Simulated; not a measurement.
Electronic density of states of amorphous In$_{24}$O$_{35}$, density 6.23 g/cm³, on a 2×2×2 Γ-centred mesh with a Gaussian width of 0.1 eV; energies count from the Fermi level. Cell and mesh are small, so fine structure isn't converged. The stretches of zero density between the valence band and the Fermi level come from the coarse mesh and are not band gaps: the lowest conduction band starts at Γ only just above the valence-band top and disperses steeply through them, sampled at only a few points. Level of theory: PBE, scalar-relativistic without spin-orbit coupling (plane waves to 420 eV, PAW). Sampling: a 2×2×2 Γ-centred mesh; Fermi-Dirac width 0.02 eV; no spin polarisation. The usual formal charges leave 2 electrons over, so the level spacing at the Fermi energy parts defect or band states and needn't be the band gap. The spare electrons fill defect levels or the bottom of the conduction band, and the levels at the Fermi energy are partly filled.

A CHGNet melt-quench gave the starting glass, which DFT then relaxed. O atoms were pushed apart under 1.9 Å during the dynamics, to hinder bonds among them. It is the lowest in DFT energy of 2 quenches. It is a model cell: composition and starting density were chosen by hand, and all elements were melted together. No dispersion term was used. Its density started from a set value of 6.23 and ended at 6.23 g/cm³. The simulated quench (nominally 180 K/ps over its main leg) is rapid and tends to freeze in more defects than a deposited or slowly cooled glass has. Values belong to this one cell and scatter from quench to quench. The volume was held where the preparation left it, at a PBE pressure of -2.3 GPa (tension). Stress components on the final sampling reach 3.8 GPa.

```csv
E - EF (eV),states/(eV atom)
-12.00,0.00
-11.90,0.00
-11.80,0.00
-11.70,0.00
-11.60,0.00
-11.50,0.00
-11.40,0.00
-11.30,0.00
-11.20,0.00
-11.10,0.00
-11.00,0.00
-10.90,0.00
-10.80,0.00
-10.70,0.00
-10.60,0.00
-10.50,0.00
-10.40,0.00
-10.30,0.00
-10.20,0.00
-10.10,0.00
-10.00,0.00
-9.90,0.00
-9.80,0.00
-9.70,0.00
-9.60,0.00
-9.50,0.00
-9.40,0.00
-9.30,0.00
-9.20,0.00
-9.10,0.00
-9.00,0.00
-8.90,0.00
-8.80,0.00
-8.70,0.00
-8.60,0.00
-8.50,0.00
-8.40,0.00
-8.30,0.00
-8.20,0.00
-8.10,0.00
-8.00,0.00
-7.90,0.00
-7.80,0.01
-7.70,0.07
-7.60,0.16
-7.50,0.23
-7.40,0.36
-7.30,0.46
-7.20,0.49
-7.10,0.58
-7.00,0.59
-6.90,0.53
-6.80,0.46
-6.70,0.44
-6.60,0.46
-6.50,0.43
-6.40,0.40
-6.30,0.37
-6.20,0.36
-6.10,0.31
-6.00,0.27
-5.90,0.29
-5.80,0.34
-5.70,0.40
-5.60,0.48
-5.50,0.53
-5.40,0.54
-5.30,0.59
-5.20,0.61
-5.10,0.69
-5.00,0.69
-4.90,0.68
-4.80,0.69
-4.70,0.66
-4.60,0.65
-4.50,0.70
-4.40,0.73
-4.30,0.70
-4.20,0.71
-4.10,0.79
-4.00,0.81
-3.90,0.80
-3.80,0.84
-3.70,0.85
-3.60,0.85
-3.50,0.85
-3.40,0.88
-3.30,0.92
-3.20,0.97
-3.10,0.97
-3.00,1.01
-2.90,1.11
-2.80,1.16
-2.70,1.19
-2.60,1.16
-2.50,1.03
-2.40,0.74
-2.30,0.42
-2.20,0.30
-2.10,0.20
-2.00,0.06
-1.90,0.02
-1.80,0.00
-1.70,0.00
-1.60,0.00
-1.50,0.00
-1.40,0.00
-1.30,0.00
-1.20,0.00
-1.10,0.00
-1.00,0.00
-0.90,0.00
-0.80,0.00
-0.70,0.03
-0.60,0.09
-0.50,0.08
-0.40,0.04
-0.30,0.01
-0.20,0.00
-0.10,0.02
0.00,0.08
0.10,0.11
0.20,0.11
0.30,0.10
0.40,0.09
0.50,0.05
0.60,0.06
0.70,0.05
0.80,0.05
0.90,0.08
1.00,0.07
1.10,0.10
1.20,0.14
1.30,0.17
1.40,0.17
1.50,0.23
1.60,0.33
1.70,0.27
1.80,0.21
1.90,0.24
2.00,0.29
2.10,0.28
2.20,0.27
2.30,0.30
2.40,0.36
2.50,0.39
2.60,0.38
2.70,0.34
2.80,0.31
2.90,0.33
3.00,0.35
3.10,0.38
3.20,0.36
3.30,0.30
3.40,0.25
3.50,0.18
3.60,0.12
3.70,0.14
3.80,0.28
3.90,0.32
4.00,0.31
4.10,0.31
4.20,0.27
4.30,0.29
4.40,0.34
4.50,0.31
4.60,0.26
4.70,0.23
4.80,0.23
4.90,0.28
5.00,0.30
5.10,0.31
5.20,0.31
5.30,0.31
5.40,0.29
5.50,0.33
```
